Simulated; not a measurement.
Worked calculations on one periodic cell of amorphous Hf₁₈O₃₆Cu₂: Hf18O36Cu2, 56 atoms, volume 710.1 Å³, made by a melt-quench on the CHGNet potential and relaxed with DFT. O atoms were pushed apart under 1.9 Å during the dynamics, to hinder bonds among them. It is a model cell: composition and starting density were chosen by hand, and all elements were melted together. Cycles of charging were run to anneal it. All values below come from PBE, scalar-relativistic without spin-orbit coupling (plane waves to 420 eV, PAW). Sampling: a 2×2×2 Γ-centred mesh; Fermi-Dirac width 0.02 eV; no spin polarisation. Its volume was relaxed, its shape was held as a cube, and it stands at a mean pressure of 0.0 GPa with stress components up to 3.1 GPa; the relaxation ran on the zone centre alone. Its density went from a set 9.02 to 9.16 g/cm³. The cell is small and was quenched far faster than a real film, so it is one sample of the glass.

Four energies for an added electron at PBE on the zone centre alone (charged cells in a uniform background, spin-polarised): neutral at the neutral geometry -316746.789 eV; charged at the neutral geometry -316730.707 eV; charged and relaxed -316731.145 eV; neutral at the charged geometry -316746.339 eV.

### Question
Find the two relaxation energies and their sum, the reorganisation energy.

### Answer
On charging: -316730.707 − (-316731.145) = 0.438 eV. On discharging: -316746.339 − (-316746.789) = 0.450 eV. The sum is 0.888 eV. The carrier's level spreads over 10 of the 56 atoms' worth, so it counts as partly localised, most on one Cu atom with neighbours O 2.07 Å, Cu 2.36 Å, Hf 2.82 Å, Hf 2.89 Å, Hf 2.91 Å (neutral geometry). The values are uncorrected: the image energy of a point charge in this cell, 2.84 × 14.40 / (2 × 8.9) = 2.3 eV before screening, is screened by electrons alone at the fixed geometry and by ions too after relaxing, and the carrier can be spread before it relaxes, so each term can be off by up to that value times 1/ε∞, some tenths of an eV. PBE's self-interaction favours spread-out carriers, so a hybrid can localise more.

Four energies for a hole at PBE on the zone centre alone (charged cells in a uniform background, spin-polarised): neutral at the neutral geometry -316746.789 eV; charged at the neutral geometry -316760.376 eV; charged and relaxed -316761.114 eV; neutral at the charged geometry -316746.093 eV.

### Question
Find the two relaxation energies and their sum, the reorganisation energy.

### Answer
On charging: -316760.376 − (-316761.114) = 0.738 eV. On discharging: -316746.093 − (-316746.789) = 0.696 eV. The sum is 1.434 eV. The carrier's level spreads over 9 of the 56 atoms' worth, so it counts as partly localised, most on one Cu atom with neighbours O 1.92 Å, Cu 2.36 Å, O 2.38 Å, Hf 2.74 Å, Hf 2.84 Å, Hf 3.01 Å (neutral geometry). The values are uncorrected: the image energy of a point charge in this cell, 2.84 × 14.40 / (2 × 8.9) = 2.3 eV before screening, is screened by electrons alone at the fixed geometry and by ions too after relaxing, and the carrier can be spread before it relaxes, so each term can be off by up to that value times 1/ε∞, some tenths of an eV. PBE's self-interaction favours spread-out carriers, so a hybrid can localise more.
